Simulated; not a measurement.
Base system: TaAs (space group I4_1md, No. 109).

```cif
data_As4Ta4
_chemical_formula_sum 'Ta4 As4'
_space_group_name_H-M_alt 'I41md'
_space_group_IT_number 109
_space_group_name_Hall 'I 4bw -2'
_cell_length_a 3.44190
_cell_length_b 3.44190
_cell_length_c 11.71227
_cell_angle_alpha 90.000
_cell_angle_beta 90.000
_cell_angle_gamma 90.000
loop_
_atom_site_label
_atom_site_type_symbol
_atom_site_symmetry_multiplicity
_atom_site_Wyckoff_symbol
_atom_site_fract_x
_atom_site_fract_y
_atom_site_fract_z
_atom_site_occupancy
Ta1 Ta 4 a 0.00000 0.00000 0.74928 1
As1 As 4 a 0.00000 0.00000 0.16672 1
```
(The calculation used a cell of 4 atoms; values per cell refer to that cell.)

The other end (x = 1) is TaBi (space group I4_1md, No. 109; a hypothetical phase, not in the database extracts checked): 22.82 Å³/atom, gap zero; this end may not be an ambient phase.

The values are results of plane-wave PAW DFT at the r2SCAN level (unnamed code 500 eV), scalar-relativistic without spin-orbit coupling, not measurements.

One thing is altered: a fraction x = 0.5 of the As sites is given to Bi, ordered in a cell of 4 atoms (starting symmetry Imm2) and fully relaxed.

Tabulated Pauling electronegativity and covalent radius: As 2.18, 1.19 Å; Bi 2.02, 1.48 Å.

Starting cell:

```
CELL_PARAMETERS angstrom
     -3.61414     0.00000     0.00000
      0.00000    -3.61414     0.00000
      1.80707     1.80707     6.14919
ATOMIC_POSITIONS crystal
  Ta 0.99928 0.99928 0.99855
  Ta 0.24928 0.74928 0.49855
  Bi 0.41672 0.41672 0.83345
  As 0.66672 0.16672 0.33345
```

Predict the new mean first-shell distances, mixing energy and deviation of the volume from the linear.

The mean first-shell distances comes out as As–Ta 2.649 Å (shortest in the end compound 2.609 Å), Bi–Ta 2.858 Å (shortest in the end compound 2.863 Å); the mixing energy is +0.05 eV/atom (to 0.01 eV only: unlike meshes or grids) (against an end that may be hypothetical); the deviation of the volume from the linear (Vegard-type) interpolation comes out as +0.1 %.

These are small ordered cells, not random alloys; other orderings at the same x differ. With Bi and Ta present, leaving out spin-orbit coupling can change the band edges. No phonon test of stability was made. All final runs are without spin polarisation. The zero or small gap of TaAs can change with the level of theory.
